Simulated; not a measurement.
Cs2GeF6, pressure series

The parent structure is Cs₂GeF₆ (space group Fm-3m, No. 225; a = 8.9550 Å).

Cell and atoms are relaxed at each pressure.

Computed with plane-wave PAW DFT at the PBEsol level (unnamed code 420 eV), scalar-relativistic without spin-orbit coupling, earlier PAW set.

Notes on the quantities. enthalpy: H = E + PV relative to the base's energy.

```csv
variant,gap character,band gap,enthalpy,lattice parameter a
base,direct at Γ,6.33 eV,–,8.955 Å
pressure 0.3 GPa,direct at Γ,6.36 eV,+0.04 eV/atom,8.907 Å
pressure 0.7 GPa,direct at Γ,___,+0.09 eV/atom,___
pressure 3 GPa,"indirect, K–Γ (33 % along) → Γ",6.54 eV,+0.35 eV/atom,8.591 Å
pressure 5 GPa,"indirect, K–Γ (33 % along) → Γ",6.57 eV,+0.56 eV/atom,8.439 Å
pressure 7.5 GPa,"indirect, K–Γ (43 % along) → Γ",6.55 eV,+0.82 eV/atom,8.293 Å
pressure 10 GPa,"indirect, K–Γ (43 % along) → Γ",6.50 eV,+1.06 eV/atom,8.177 Å
```

**Question.** What belongs in the blanks?

**Answer.** 
- pressure 0.7 GPa, band gap: 6.40 eV
- pressure 0.7 GPa, lattice parameter a: 8.846 Å

Load acts through the strain it causes; cell and atoms are relaxed under it. Whether these cells are dynamically stable was not tested. Competing high-pressure phases were not computed.
